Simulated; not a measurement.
The parent structure is Sr in the fcc (Cu type) structure (space group Fm-3m, No. 225).

```xyz
1
Lattice="0.0000 3.0145 3.0145 3.0145 0.0000 3.0145 3.0145 3.0145 0.0000" Properties=species:S:1:pos:R:3 pbc="T T T"
Sr     0.0000     0.0000     0.0000
```

Cartesian axes are those of the cell as printed.

Method: plane-wave PAW DFT at the PBE level (unnamed code 420 eV), no spin-orbit coupling, earlier PAW set.

For the base:

Shortest interatomic distance: 4.263 Å
Band gap: zero

The change: uniaxial stress, 3 GPa compression along x, with the cell and atoms free to relax against it.

Q: Estimate the effect on the energy relative to the base, shortest interatomic distance and band gap.

A: The energy grows by 65 meV/atom; the shortest interatomic distance decreases by 0.271 Å, from 4.263 Å to 3.992 Å; the band gap remains zero.

Load acts through the strain it causes; cell and atoms are relaxed under it. Stability under load was not tested beyond the relaxation. Under uniaxial stress, 3 GPa compression along x the cell changed shape so far that it is another structure.
